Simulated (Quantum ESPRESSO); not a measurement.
Output of a Quantum ESPRESSO run (abridged):

```
     G-vector sticks info
     --------------------
     sticks:   dense  smooth     PW     G-vecs:    dense   smooth      PW
     Sum         511     421    139                 7799     5601    1067

     bravais-lattice index     =            2
     lattice parameter (alat)  =       8.6869  a.u.
     unit-cell volume          =     163.8822 (a.u.)^3
     number of atoms/cell      =            3
     number of atomic types    =            2
     number of electrons       =        12.00
     number of Kohn-Sham states=           10
     kinetic-energy cutoff     =      40.0000  Ry
     charge density cutoff     =     200.0000  Ry
     scf convergence threshold =      1.0E-09
     mixing beta               =       0.4000
     number of iterations used =            8  plain     mixing
     Exchange-correlation= SLA  PZ   NOGX NOGC
                           (   1   1   0   0   0   0   0)

     crystal axes: (cart. coord. in units of alat)
               a(1) = (  -0.500000   0.000000   0.500000 )
               a(2) = (   0.000000   0.500000   0.500000 )
               a(3) = (  -0.500000   0.500000   0.000000 )

     reciprocal axes: (cart. coord. in units 2 pi/alat)
               b(1) = ( -1.000000 -1.000000  1.000000 )
               b(2) = (  1.000000  1.000000  1.000000 )
               b(3) = ( -1.000000  1.000000 -1.000000 )

     ./li_lda_v1.4.uspp.F.UPF
     Pseudo is Ultrasoft, Zval =  3.0
     Using radial grid of  751 points,  5 beta functions with:
     Q(r) pseudized with 10 coefficients,  rinner =    1.150   1.150   1.150

     ./o_lda_v1.2.uspp.F.UPF
     Pseudo is Ultrasoft + core correction, Zval =  6.0
     Using radial grid of  737 points,  5 beta functions with:
     Q(r) pseudized with  8 coefficients,  rinner =    0.900   0.900   0.900
                                                       0.900   0.900

     atomic species   valence    mass     pseudopotential
     Li                3.00     6.94000     Li( 1.00)
     O                 6.00    15.99900     O ( 1.00)

     48 Sym. Ops., with inversion, found

   Cartesian axes

     site n.     atom                  positions (alat units)
         1        Li     tau(   1) = (  -0.2500000   0.2500000   0.2500000  )
         2        Li     tau(   2) = (  -0.7500000   0.7500000   0.7500000  )
         3        O      tau(   3) = (   0.0000000   0.0000000   0.0000000  )

     number of k points=    35  Fermi-Dirac smearing, width (Ry)=  0.0015
                       cart. coord. in units 2pi/alat
        k(    1) = (   0.0000000   0.0000000   0.0000000), wk =   0.0027435
        k(    2) = (  -0.1111111   0.1111111  -0.1111111), wk =   0.0219479
        k(    3) = (  -0.2222222   0.2222222  -0.2222222), wk =   0.0219479
   [... 32 lines left out ...]

     Dense  grid:     7799 G-vectors     FFT dimensions: (  27,  27,  27)

     Smooth grid:     5601 G-vectors     FFT dimensions: (  25,  25,  25)

     Initial potential from superposition of free atoms

     starting charge      11.0985, renormalised to      12.0000

     Self-consistent Calculation

     iteration #  1     ecut=    40.00 Ry     beta= 0.40
     Davidson diagonalization with overlap
     ethr =  1.00E-02,  avg # of iterations =  2.5

     Threshold (ethr) on eigenvalues was too large:
     Diagonalizing with lowered threshold

     Davidson diagonalization with overlap
     ethr =  7.93E-04,  avg # of iterations =  1.4

     total energy              =     -61.17805398 Ry
     estimated scf accuracy    <       0.09640648 Ry

     iteration #  2     ecut=    40.00 Ry     beta= 0.40
     Davidson diagonalization with overlap
     ethr =  8.03E-04,  avg # of iterations =  1.0

     total energy              =     -61.15961806 Ry
     estimated scf accuracy    <       0.02948334 Ry

     iteration #  3     ecut=    40.00 Ry     beta= 0.40
     Davidson diagonalization with overlap
     ethr =  2.46E-04,  avg # of iterations =  2.0

     total energy              =     -61.16280041 Ry
     estimated scf accuracy    <       0.00014679 Ry

   [... 6 blocks of this kind left out ...]

     iteration # 10     ecut=    40.00 Ry     beta= 0.40
     Davidson diagonalization with overlap
     ethr =  2.14E-10,  avg # of iterations =  2.1

     total energy              =     -61.16305776 Ry
     estimated scf accuracy    <          1.3E-09 Ry

     iteration # 11     ecut=    40.00 Ry     beta= 0.40
     Davidson diagonalization with overlap
     ethr =  1.10E-11,  avg # of iterations =  2.0

     End of self-consistent calculation

          k = 0.0000 0.0000 0.0000 (   725 PWs)   bands (ev):

   -39.3138 -38.9273 -12.5810   2.5116   2.5116   2.5116   7.8747  14.2042
    14.2042  14.2042

          k =-0.1111 0.1111-0.1111 (   700 PWs)   bands (ev):

   -39.3002 -38.9372 -12.5582   2.0898   2.4504   2.4504   8.1973  14.2496
    14.3860  14.3860

   [... 33 blocks of this kind left out ...]

     the Fermi energy is     3.1523 ev

!    total energy              =     -61.16305776 Ry
     estimated scf accuracy    <          8.1E-10 Ry
     smearing contrib. (-TS)   =      -0.00000000 Ry
     internal energy E=F+TS    =     -61.16305776 Ry

     The total energy is F=E-TS. E is the sum of the following terms:
     one-electron contribution =     -24.91399377 Ry
     hartree contribution      =      15.02041522 Ry
     xc contribution           =     -13.86398284 Ry
     ewald contribution        =     -37.40549637 Ry

     convergence has been achieved in  11 iterations

     Forces acting on atoms (cartesian axes, Ry/au):

     atom    1 type  1   force =    -0.00000000   -0.00000000    0.00000000
   [... zero for the other atoms too ...]

     Total force =     0.000000     Total SCF correction =     0.000000

          total   stress  (Ry/bohr**3)                   (kbar)     P=      -53.23
  -0.00036183   0.00000000   0.00000000          -53.23        0.00        0.00
   0.00000000  -0.00036183  -0.00000000            0.00      -53.23       -0.00
   0.00000000  -0.00000000  -0.00036183            0.00       -0.00      -53.23

   JOB DONE.
```

Problem. What input produced this log?

Solution. Other spellings and defaults could give the same log, and not every line can be read from it. The input that was run (DFT, LDA (PZ), plane waves, GBRV 1.5 ultrasoft (LDA) pseudopotentials):

```fortran
&CONTROL
   calculation = 'scf',
   outdir = './tmp',
   pseudo_dir = './',
   tprnfor = .true.,
   tstress = .true.,
/
&SYSTEM
   ibrav = 2,
   A = 4.5969000000,
   nat = 3,
   ntyp = 2,
   ecutwfc = 40,
   ecutrho = 200,
   occupations = 'smearing',
   smearing = 'fd',
   degauss = 0.00147,
/
&ELECTRONS
   conv_thr = 1.0d-9,
   mixing_beta = 0.4,
/
ATOMIC_SPECIES
Li     6.9400  li_lda_v1.4.uspp.F.UPF
O     15.9990  o_lda_v1.2.uspp.F.UPF
ATOMIC_POSITIONS {alat}
Li   -0.2500000000    0.2500000000    0.2500000000
Li   -0.7500000000    0.7500000000    0.7500000000
O     0.0000000000    0.0000000000    0.0000000000
K_POINTS {automatic}
9 9 9  0 0 0
```

The starting cell has typed, rounded lattice constants, without a prior relaxation at this level. Its lattice was rescaled by up to half a per cent. With a pressure of about -5 GPa the cell is away from its equilibrium volume at this level.
